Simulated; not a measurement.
Structures of equal composition on the (111)A surface of zinc-blende GaAs (Ga plane on top): 2x2 O adatom at H3; 2x2 O adatom at T4. The slabs share one bottom face, and each structure is named by its start. These are constructed structures in small cells; real faces may alloy, dewet or reconstruct in larger ones, and not all known structures of the face are among them. Slabs of about 14 Å, Fermi-Dirac smearing of 0.025 eV. Bottom of the slabs: H caps. Relaxed from the named starts with such symmetry as they have, on meshes of like density; energies extrapolated to zero smearing; spin only where a row says so; no spin-orbit coupling, no U. Brackets mark spin-polarised runs, whose order is one that fits the cell. Where a second, spin-polarised start was run, the lower counts.

The numbers are results of PBE (plane waves to 420 eV, PAW), not measurements.

Rank these by energy per 1x1 cell (lowest first), as PBE gives it.

2x2 O adatom at T4 (0.000 eV (2 Ga–O bonds formed; 1 As–O bonds broke) [spin start, no net moment], no gap on the mesh), 2x2 O adatom at H3 (0.122 eV [spin, 0.7 μB a cell], no gap on the mesh)
